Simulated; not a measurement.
Take HgS (space group P3_221, No. 154; a = 4.467 Å, c = 9.759 Å; made of chains) as the base. Axes: x lies along a and z along c of the hexagonal cell.

Structures relaxed with PBE (PAW, no spin-orbit coupling), earlier PAW set.

Base:

Simulated powder pattern, Cu Kα1, λ = 1.54056 Å (kinematic, ideal powder, no thermal factors, no anomalous dispersion; the 8 strongest lines at most, above 2 %, up to 2θ = 90°):

| 2θ (°) | I/Imax (%) | hkl |
|---|---|---|
| 22.97 | 20 | (100) |
| 24.74 | 100 | (101) |
| 27.39 | 22 | (003) |
| 29.44 | 74 | (012) |
| 36.04 | 21 | (013) |
| 41.44 | 24 | (111) |
| 43.83 | 25 | (104) |
| 47.91 | 19 | (201) |

After one change:

Simulated powder pattern, Cu Kα1, λ = 1.54056 Å (kinematic, ideal powder, no thermal factors, no anomalous dispersion; the 8 strongest lines at most, above 2 %, up to 2θ = 90°):

```csv
2θ (°),I/Imax (%)
24.74,55
25.48,100
27.39,36
29.44,41
30.07,82
41.91,23
44.29,28
49.87,22
```

Question: Name the change that was made.
A. tensor shear ε_xz = −0.82 %
B. uniaxial strain ε_xx = −4.31 %
C. tensor shear ε_yz = −0.33 %
D. tensor shear ε_xy = +0.82 %

Answer: B, uniaxial strain ε_xx = −4.31 %. Its volume per atom is 26.89 Å³ against 28.10 Å³, and its space group is C2 (No. 5).

Stability against distortions was not tested. No dispersion term is included, though the crystal is made of layers, chains or molecules, so its spacings can come out too wide.
